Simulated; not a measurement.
The parent structure is AlAs in the wurtzite structure (space group P6_3mc, No. 186; a = 4.041 Å, c = 6.644 Å; a model cell, its experimental status unchecked). Axes: x lies along a and z along c of the hexagonal cell.

(Cell as relaxed with PBE.)

Levels (PAW): PBE (420 eV, without spin-orbit coupling); PBEsol (420 eV, scalar-relativistic without spin-orbit coupling).

Each level relaxes its own structure.

| base | PBE | PBEsol |
|---|---|---|
| volume per atom | 23.49 Å³ | 22.84 Å³ |
| lattice parameter a | 4.041 Å | 4.003 Å |
| band gap | 1.70 eV | 1.64 eV |

Modification: a free-standing slab of 2 layers (8 atoms, 4 a layer) is cut normal to the y axis, with 15 Å of vacuum and the in-plane cell held at bulk.

| quantity | PBE | PBEsol |
|---|---|---|
| band gap | 1.63 eV | 1.53 eV |
| excess energy per area of both faces (slab less bulk energy over the cell's area: twice a surface energy) | 1.22 J/m² | 1.39 J/m² |
| shift of the gap caused by the change | -0.07 eV | -0.10 eV |
| valence-band top at Γ (three highest levels, from the VBM) | 0.00, -0.33, -0.42 eV | 0.00, -0.34, -0.44 eV |

PBE's band gap lies 0.10 eV above PBEsol's; PBE's excess energy per area of both faces lies 0.176 J/m² below PBEsol's; PBE's shift of the gap caused by the change lies 0.036 eV above PBEsol's. Neither level is exact; PBEsol is the comparison here, not a measurement.

Slab and bulk use different k-meshes, which limits the precision of the excess energy. Stability against distortions was not tested. This is not the structure that AlAs has at room temperature and ambient pressure.
